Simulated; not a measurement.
# Defect calculation: V_O in alpha quartz

All values below come from PBE, PAW (plane waves to 420 eV). Cell: 72 sites, 2×2×2; final energies on a 2×2×2 Γ-centred mesh. Site at the start: the O site. Finite-size correction: monopole term and site-potential alignment. Dielectric constants: PBE linear response of the host. Host gap at this level: 5.68 eV. A cell of this size leaves errors of a few tenths of an eV. The semilocal functional narrows the gap, so deep levels can fall outside it. Spin–orbit coupling is left out. Each state is the lowest found from its start.

Formation energies E_f are given with the Fermi level at the valence-band maximum. Chemical conditions: O-rich (Δμ(O) = 0.00 eV; only phases computed here count, gases as isolated molecules at 0 K); Si-rich (Δμ(O) = -4.16 eV; only phases computed here count, gases as isolated molecules at 0 K). Reference phases: O: O2 molecule in a box.

In at least one state atoms left their starting sites on relaxation (a large move, or an atom on the emptied site), so the name describes the start.

```json
[
 {"charge": "+2†", "moment (μB)": "not spin-polarised", "point group": "–", "largest move off a lattice site (Å)": "1.45", "image correction with alignment (eV)": "0.98", "E_f, O-rich (eV)": "–", "E_f, Si-rich (eV)": "–"},
 {"charge": "+1", "moment (μB)": "1.0", "point group": "C1", "largest move off a lattice site (Å)": "0.42", "image correction with alignment (eV)": "0.31", "E_f, O-rich (eV)": "4.80", "E_f, Si-rich (eV)": "0.63"},
 {"charge": "0", "moment (μB)": "not spin-polarised", "point group": "C1", "largest move off a lattice site (Å)": "0.54", "image correction with alignment (eV)": "0.00", "E_f, O-rich (eV)": "5.23", "E_f, Si-rich (eV)": "1.06"},
 {"charge": "−1†", "moment (μB)": "1.0", "point group": "–", "largest move off a lattice site (Å)": "1.36", "image correction with alignment (eV)": "0.46", "E_f, O-rich (eV)": "–", "E_f, Si-rich (eV)": "–"}
]
```

† Not settled in this cell, so no level is given: charge +2: a large or scattered potential alignment; charge −1: level within 0.1 eV of a band edge or past it.

Point groups are those of the whole cell at tolerances of 0.03 and 0.1 Å ("near" where only the looser one holds); none is given for unsettled states.

The +1 state here is unpuckered: both neighbouring Si atoms stay close to the emptied site. The puckered form, known as the E′₁ centre, isn't among these states and may lie lower, which would raise ε(+1/0).

Transition levels above the valence-band maximum: ε(+1/0) = 0.43 eV. With a charge missing or unsettled, these needn't be thermodynamic levels.

Flagged in the runs: a doubtful potential alignment, a host whose relaxation on this sampling wasn't shown to rest, a strain field that reaches the edge of the cell.
